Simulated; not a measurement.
**CsI under a change: isotropic strain −5.13 %**

Consider CsI in the CsCl type structure (space group Pm-3m, No. 221; a = 4.610 Å).

Perturbation: an isotropic linear strain of −5.13 %, atoms relaxed at fixed cell.

The values are results of r2SCAN, PAW, 500 eV (no SOC), not measurements. Γ-centred 7×7×7 mesh, Fermi–Dirac width 0.05 eV.

The volume per atom falls by 7.16 Å³ to 41.83 Å³ and the space group stays Pm-3m (No. 221). The shortest interatomic distance decreases by 0.387 bohr, from 7.545 bohr to 7.158 bohr and the energy grows by 55 meV/atom. The pressure goes up by 2.89 GPa to 2.90 GPa and the band gap decreases by 0.116 eV to 4.40 eV. The gap character remains indirect, M → Γ and the smallest direct gap decreases by 0.16 eV (4.60 eV → 4.44 eV). The electron mass (degenerate bands, along [100]) amounts to 0.28, 1.1 mₑ (at Γ) and the valley order (the lowest conduction-band minima on the path, energy above the VBM, named in the base's zone) changes from Γ 4.51 eV; M along ⟨110⟩ 4.77 eV to Γ 4.40 eV; M along ⟨110⟩ 4.75 eV.

With I present, leaving out spin-orbit coupling can change the band edges. Masses are band curvatures over ±0.01 Å⁻¹ around the edge. Stability against distortions was not tested.
